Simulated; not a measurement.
The parent structure is YN in the rock salt structure (space group Fm-3m, No. 225).

```
YN
1.0
    0.00000     2.44784     2.44784
    2.44784     0.00000     2.44784
    2.44784     2.44784     0.00000
Y N
1 1
Direct
  0.00000   0.00000   0.00000
  0.50000   0.50000   0.50000
```

Cartesian axes are those of the cell as printed.

The values are results of r2SCAN (plane waves to 500 eV, PAW, no SOC), not measurements.

Strains are applied to the cell and any free atomic positions relax.

One change was made to it. Results:

| quantity | base | after |
|---|---|---|
| smallest direct gap | 0.98 eV | 0.97 eV |
| band gap | 0.58 eV | 0.57 eV |
| valence-band top at Γ (three highest levels, from the VBM) | 0.00, 0.00, 0.00 eV | 0.00, -0.01, -0.03 eV |

### Question
Name the change that was made.
(A) tensor shear ε_xy = +1.43 %
(B) tensor shear ε_xy = +2.00 %
(C) tensor shear ε_xy = +0.29 %
(D) tensor shear ε_xy = +1.71 %
(E) tensor shear ε_xy = +1.14 %

### Answer
C, tensor shear ε_xy = +0.29 %. For comparison, the band gap in the other runs: tensor shear ε_xy = +2.00 % gives 0.47 eV; tensor shear ε_xy = +1.71 % gives 0.49 eV; tensor shear ε_xy = +1.43 % gives 0.51 eV; tensor shear ε_xy = +1.14 % gives 0.52 eV.

Whether these cells are dynamically stable was not tested.

The program is a first-principles code.
